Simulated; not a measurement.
O on the 1x1 (0001) surface of hcp Sc, one in a 2x2 cell, energies for each (38.2 Å²). Energies are against ½ O2(g), without zero-point or thermal terms; each row is named by its start.

These are PBE (plane waves to 420 eV, PAW) values and carry that method's errors.

Slab: 17 atoms, 7.6 Å thick at the start under the adsorbate (thin: gaps and levels are the slab's own); k 5x5x1, smearing 0.1 eV, dipole-corrected; 8 atoms held, the rest relaxed; each run with such symmetry as its start has; spin only in the top-site run, whose moment is that of the whole cell and lies partly on the slab (about 0.2 μB on each Sc of the bottom layer), so that its energy isn't strictly like for like with the hollow and bridge runs, made without spin; no spin-orbit, no U, no dispersion correction.

A negative adsorption energy means that the adsorbate is more stable on the surface than in its reference. Starts that drift may end in the same place. Heights count from the host atoms within 0.3 Å of the top one.

| starting site | E_ads (eV) | height (Å) | nearest host atom (Å) | bonded to | Δ work function (eV) | lateral drift (Å) | moment (μB) |
|---|---|---|---|---|---|---|---|
| top Sc | -3.34 | 1.67 | Sc 1.77 | Sc | 0.88 | 0.0 | 4.2 |
| hollow Sc-Sc-Sc | -6.10 | 0.86 | Sc 2.01 | 3 Sc | -0.04 | 0.0 | – |
| hollow Sc-Sc-Sc over Sc at depth 2.5 Å | -6.25 | 0.66 | Sc 2.01 | 3 Sc | -0.05 | 0.0 | – |
| bridge Sc-Sc (span 3.3 Å) | -6.10 | 0.86 | Sc 2.01 | 3 Sc | -0.04 | 0.9 | – |
